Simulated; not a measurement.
System: antifluorite Li₂Te. Method: LDA (plane waves, PAW).

Input:

Input:
```yaml
crystal:
  lattice:
    - [0.0, 3.1727605854, 3.1727605854]
    - [3.1727605854, 0.0, 3.1727605854]
    - [3.1727605854, 3.1727605854, 0.0]
  atoms:
    - { symbol: Li, position: [0.25, 0.25, 0.25] }
    - { symbol: Li, position: [0.75, 0.75, 0.75] }
    - { symbol: Te, position: [0.0, 0.0, 0.0] }
basis:
  ecutwfc: 520
  ecutrho_ratio: 4
  xc_grid: 2
kpoints:
  mp_grid: { grid: [10, 10, 10] }
hamiltonian:
  xc: lda
  dispersion: none
  pseudopotentials: { kind: paw }
scf:
  occupations: { method: fermi_dirac, width: 0.01 }
  convergence: { dr2_threshold: 0.0000000003 }
output:
  forces: true
  stress: true
  eigenvalues: true
```

From the output:

```
Crystal: 3 atoms, lattice volume = 63.877 Å³
Basis set: ecut = 520 eV, 1759 PW (Γ), exchange–correlation on 72×72×72 points (8 copies of the dense FFT grid, shifted against one another)
Bands: 15, of which v1, the nominal top of the filled ones, is band 11 counted from 1 (10 counted from 0)
Symmetry: 48 space group operations
Space group: Fm-3m (ITA 225), of the structure as read, at distance tolerance 4.0e-5 Å
k-points: 47 of 1000
Functional: x = slater, c = lda
SCF iter   1: F=—  HF=-7233.701608 eV  |F-HF|=—  |Δ(HF+E_count)|=         —  Δρ=5.11e-3  dr2=5.25e-3
SCF iter   2: F=—  HF=-7233.692709 eV  |F-HF|=—  |Δ(HF+E_count)|=   8.90e-3  Δρ=2.13e-3  dr2=1.00e-3
  ...
SCF iter   5: F=—  HF=-7233.691311 eV  |F-HF|=—  |Δ(HF+E_count)|=   1.90e-7  Δρ=8.64e-7  dr2=5.50e-10
SCF iter   6: F=-7233.691311 eV  HF=-7233.691311 eV  |F-HF|=1.22e-10  |Δ(HF+E_count)|=  5.91e-11  Δρ=3.70e-7  dr2=1.35e-10
SCF 1 converged in 6 iterations: F = -7233.691311 eV  dr2 = 1.35e-10
SCF converged after 6 iterations
Free energy (F): -7233.691311 eV
Internal energy: -7233.691311 eV  (E = F + TS)
E sigma→0 (E₀):  -7233.691311 eV
Fermi energy:    5.359660 eV
--- Forces (eV/Å), atoms counted from 1 ---
  atom   1  Li    -0.00000000     0.00000000     0.00000000
  atom   2  Li    -0.00000000    -0.00000000    -0.00000000
  atom   3  Te    -0.00000000     0.00000000     0.00000000
--- Stress (GPa, compression-positive) ---
       -0.017292       0.000000      -0.000000
       -0.000000      -0.017292       0.000000
       -0.000000      -0.000000      -0.017292
  P = ⅓ Tr σ = -0.0173 GPa (-0.173 kbar)
```

The PAW data were made under PBE.
